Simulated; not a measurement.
## SnO2, response to strain

The reference is SnO$_{2}$ in the rutile structure (space group P4_2/mnm, No. 136).

```yaml
crystal:
  lattice:
    - [4.75851, 0.00000, 0.00000]
    - [0.00000, 4.75851, 0.00000]
    - [0.00000, 0.00000, 3.20013]
  atoms:
    - { symbol: Sn, position: [0.00000, 0.00000, 0.00000] }
    - { symbol: Sn, position: [0.50000, 0.50000, 0.50000] }
    - { symbol: O, position: [0.30590, 0.30590, 0.00000] }
    - { symbol: O, position: [0.80590, 0.19410, 0.50000] }
    - { symbol: O, position: [0.19410, 0.80590, 0.50000] }
    - { symbol: O, position: [0.69410, 0.69410, 0.00000] }
```

Cartesian axes are those of the cell as printed.

Strains are applied to the cell and any free atomic positions relax; under biaxial strain the out-of-plane vector relaxes too; under stress the whole cell relaxes.

Computed with r2SCAN, no spin-orbit coupling, earlier PAW set.

Notes on the quantities. electron mass: principal values; hole mass: principal values.

| variant | band gap | electron mass | volume per atom | hole mass |
|---|---|---|---|---|
| base | 1.79 eV | 0.20, 0.23, 0.23 mₑ (at Γ) | 12.08 Å³ | 1.3, 1.3, 1.7 mₑ (at Γ) |
| biaxial strain −2.95 %, plane normal [001], relaxed out of plane | 2.11 eV | 0.20, 0.23, 0.23 mₑ (at Γ) | 11.64 Å³ | 1.3, 1.3, 1.5 mₑ (at Γ) |
| biaxial strain −2.02 %, plane normal [001], relaxed out of plane | 2.01 eV | 0.20, 0.23, 0.23 mₑ (at Γ) | 11.77 Å³ | 1.3, 1.3, 1.6 mₑ (at Γ) |
| biaxial strain +1.36 %, plane normal [001], relaxed out of plane | 1.66 eV | 0.19, 0.23, 0.23 mₑ (at Γ) | 12.30 Å³ | 1.3, 1.3, 1.9 mₑ (at Γ) |
| uniaxial strain ε_yy = +3.37 % | 1.48 eV | 0.18, 0.22, 0.22 mₑ (at Γ) | 12.48 Å³ | 1.2, 1.6, 1.9 mₑ (at Γ) |
| uniaxial stress, 0.5 GPa compression along z | 1.80 eV | 0.19, 0.23, 0.23 mₑ (at Γ) | 12.07 Å³ | 1.3, 1.3, 1.7 mₑ (at Γ) |

Effective masses come from finite differences of ±0.01 Å⁻¹. Stability under load was not tested beyond the relaxation.
